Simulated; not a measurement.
Consider WSe₂ (space group P6_3/mmc, No. 194; a = 3.2305 Å, c = 12.4111 Å; layered, stacked along the Cartesian z axis).

Calculations: PBEsol-D3(BJ)/PAW, no SOC.

Strains are applied to the cell and any free atomic positions relax.

One change was made to it. Results:

The smallest direct gap decreases by 0.525 eV to 1.13 eV; the valence-band top at Γ (three highest levels, from the VBM) goes from 0.00, -0.78, -1.48 eV to 0.00, -0.56, -1.25 eV; the energy goes up by 44 meV/atom; the largest internal atomic displacement comes out as 0.073 Å.

Which of these changes matches the shifts?
A) isotropic strain −0.60 %
B) isotropic strain −3.00 %
C) isotropic strain −1.20 %
D) isotropic strain −1.80 %
E) isotropic strain −2.40 %

B, isotropic strain −3.00 %. For comparison, the valence-band top at Γ in the other runs: isotropic strain −2.40 % gives 0.00, -0.61, -1.29 eV; isotropic strain −1.80 % gives 0.00, -0.65, -1.33 eV; isotropic strain −0.60 % gives 0.00, -0.74, -1.43 eV; isotropic strain −1.20 % gives 0.00, -0.70, -1.38 eV.

With W present, leaving out spin-orbit coupling can change the band edges. Semilocal Kohn–Sham gaps tend to fall short of experiment. No phonon test of stability was made.
